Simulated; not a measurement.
Step by step: energy of one form of InSe over another

This concerns the energy of one form of InSe over another. The value is E(A) − E(B), in meV per atom.

A: InSe (P6₃/mmc), 8 atoms in the cell; this is a cell whose start was taken from, or built on, an entry of a structure database, and that this text hasn't matched to a measured one.
```xyz
8
Lattice="4.0318 0.0000 0.0000 -2.0159 3.4916 0.0000 0.0000 0.0000 16.7684" Properties=species:S:1:pos:R:3 pbc="T T T"
In     0.0000     2.3278     5.5889
In     2.0159     1.1639    11.1795
In     2.0159     1.1639    13.9731
In     0.0000     2.3278     2.7953
Se     0.0000     2.3278     9.8924
Se     2.0159     1.1639     6.8759
Se     2.0159     1.1639     1.5083
Se     0.0000     2.3278    15.2601
```

B: InSe (R3m), 4 atoms in the cell.
```
CELL_PARAMETERS angstrom
     -2.01932     3.49756     0.00000
     -4.03863     0.00000     0.00000
     -2.01932     1.16585     8.30260
ATOMIC_POSITIONS crystal
  Se 0.61480 0.61480 0.15559
  Se 0.82982 0.82982 0.51053
  In 0.99963 0.99963 0.00110
  In 0.11174 0.11174 0.66477
```

Method: PAW, neutral cells at 0 K with nuclei at rest, on structures from PBE+D3(BJ). The program runs with its default PAW set. Other levels take these structures, unless marked own geometry. The lattices are those relaxed with PBE+D3(BJ), so at other levels the solids can be strained, which adds to the spread. The runs are scalar-relativistic, without spin-orbit coupling.

Total energies of the cells in eV, at zero smearing width. They compare only within one column; the weights balance every element.

```csv
cell,atoms,weight,r2SCAN+D4,r2SCAN+D4 (own geometry)
A: InSe (P6₃/mmc),8,+1,-44366.07600,-44366.10076
B: InSe (R3m),4,−2,-22183.03656,-22183.05074
```

r2SCAN+D4: (-44366.07600) − 2 × (-22183.03656) = -0.003 eV; dividing by 8 atoms gives 0 meV/atom.

r2SCAN+D4 (own geometry): (-44366.10076) − 2 × (-22183.05074) = 0.001 eV; dividing by 8 atoms gives 0 meV/atom.
